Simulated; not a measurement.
Input:

End structure of OH on the 1x1 (100) surface of rock-salt LiF (cut with top plane F + Li), one in a 2x2 cell, started at the site 'top F':

```
CELL_PARAMETERS angstrom
      5.75335     0.00000     0.00000
      0.00000     5.75335     0.00000
      0.00000     0.00000    25.50000
ATOMIC_POSITIONS crystal
  F  0.00000 0.00000 0.37951
  F  0.00000 0.50000 0.37951
  F  0.50000 0.00000 0.37951
  F  0.50000 0.50000 0.37951
  Li 0.25000 0.25000 0.38223
  Li 0.25000 0.75000 0.38223
  Li 0.75000 0.25000 0.38223
  Li 0.75000 0.75000 0.38223
  F  0.25000 0.25000 0.46025
  F  0.25000 0.75000 0.46025
  F  0.75000 0.25000 0.46025
  F  0.75000 0.75000 0.46025
  Li 0.00000 0.00000 0.45970
  Li 0.00000 0.50000 0.45970
  Li 0.50000 0.00000 0.45970
  Li 0.50000 0.50000 0.45970
  F  0.00098 0.00024 0.54020
  F  0.00098 0.49976 0.54020
  F  0.49873 0.99870 0.53944
  F  0.49873 0.50130 0.53944
  Li 0.24672 0.25000 0.53855
  Li 0.24599 0.75000 0.54109
  Li 0.75220 0.25000 0.54057
  Li 0.75503 0.75000 0.54009
  F  0.26065 0.25000 0.62023
  F  0.25314 0.75000 0.62138
  F  0.74130 0.25000 0.61765
  F  0.75033 0.75000 0.62135
  Li 0.99614 0.00086 0.62363
  Li 0.99614 0.49914 0.62363
  Li 0.50640 0.99393 0.61601
  Li 0.50640 0.50607 0.61601
  O  0.06873 0.25000 0.69456
  H  0.22078 0.25000 0.71178
```

Set-up: 34 atoms, 6.2 Å thick at the start under the adsorbate (thin: gaps and levels are the slab's own); mesh 3x3x1; 0.01 eV smearing; dipole correction on; single point; on the structure that PBE left under its start's symmetry; spin-polarised, ending with about 1.0 μB a cell; orders that need a larger cell were not tried, no spin-orbit, no U, no dispersion correction. The program's check for a lower electronic state was not made.

A negative adsorption energy means that the adsorbate is more stable on the surface than in its reference.

**Question.** Predict the change of the step from the bottom to the top vacuum level, against the clean slab from HSE06, at the PBE geometry and the start's symmetry.

**Answer.** -0.80 eV

**Question.** Estimate the adsorption energy against H2O(g) − ½ H2(g) at the same level that HSE06, at the PBE geometry and the start's symmetry returns for this input.

**Answer.** 2.92 eV
